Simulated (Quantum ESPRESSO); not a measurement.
# A series of runs on CoPS₃ (C2/m, 10 atoms in the cell)

```xyz
10
Lattice="2.8852 -4.9964 0.0000 2.8852 4.9964 0.0000 -1.9295 0.0000 6.5827" Properties=species:S:1:pos:R:3 pbc="T T T"
Co     1.9205     1.6660     3.2913
Co     1.9205    -1.6660     3.2913
P     -0.9607     0.0000     4.3730
P      4.8016     0.0000     2.2097
S      0.0587     1.7721     4.7223
S      3.7823    -1.7721     1.8603
S      3.7823     1.7721     1.8603
S      0.0587    -1.7721     4.7223
S      1.0782     0.0000     1.8553
S      2.7627     0.0000     4.7273
```
Moments meant for the start (each program seeds them in its own way; μB, in the order of the atoms Co Co P P S S S S S S): 3.0 3.0 0.0 0.0 0.0 0.0 0.0 0.0 0.0 0.0.

Base run A: PBEsol, PSlibrary ultrasoft (PBE) pseudopotentials (Quantum ESPRESSO), self-consistent single point.

Its settings: ecutwfc = 50 Ry; ecutrho = 300 Ry; occupations = smearing; smearing = gauss; degauss = 0.0073499 Ry; nspin = 2; input_dft = pbesol; K_POINTS = automatic 4 4 3 0 0 0; conv_thr = 1e-10 Ry; mixing_beta = 0.2.

The starting cell comes from a database of computed structures (which also holds hypothetical and non-ambient phases and stackings), without a prior relaxation at this level. The moments shrank to a small part of their start, a low-spin state that need not be the lowest.

ΔF is the free energy per atom less that of run A. A dash stands where there is no value to compare (another energy zero or no entropy term, no result, no spin, no clean gap, or a mesh too coarse for one). 

Run A gave: pressure (GPa) -2.87; largest force (eV/Å) 0.500; size of the net moment (μB/atom) 0.17; TS (meV/atom) 2.0; ending converged.

Runs:
- B: degauss = 0.000146997 Ry
- C: degauss = 0.000734986 Ry
- D: degauss = 0.0018375 Ry
- E: degauss = 0.0036749 Ry
- F: degauss = 0.011025 Ry
- G: degauss = 0.0147 Ry

Task: What does run C change against A?

Result: The free energy is nearly the same (within 1 meV/atom), the pressure hardly changes (-2.87 to -2.86 GPa), the largest force goes from 0.500 to 0.490 eV/Å and the size of the net moment stays at 0.17 μB/atom.

Task: What does run E change against A?

Result: The free energy hardly moves (within 1 meV/atom), the pressure hardly changes (-2.87 to -2.86 GPa), the largest force goes from 0.500 to 0.490 eV/Å and the size of the net moment stays at 0.17 μB/atom.

| run | ΔF (meV/atom) | pressure (GPa) | largest force (eV/Å) | size of the net moment (μB/atom) | TS (meV/atom) | ending |
|---|---|---|---|---|---|---|
| A | 0.00 | -2.87 | 0.500 | 0.17 | 2.0 | converged |
| B | – | – | – | – | – | not converged |
| C | 0.93 | -2.86 | 0.490 | 0.17 | 0.0 | converged |
| D | 0.87 | -2.87 | 0.494 | 0.17 | 0.1 | converged |
| E | 0.71 | -2.86 | 0.490 | 0.17 | 0.4 | converged |
| F | -1.42 | -2.90 | 0.547 | 0.14 | 5.6 | converged |
| G | -3.7 | -2.94 | 0.615 | 0.10 | 11.0 | converged |
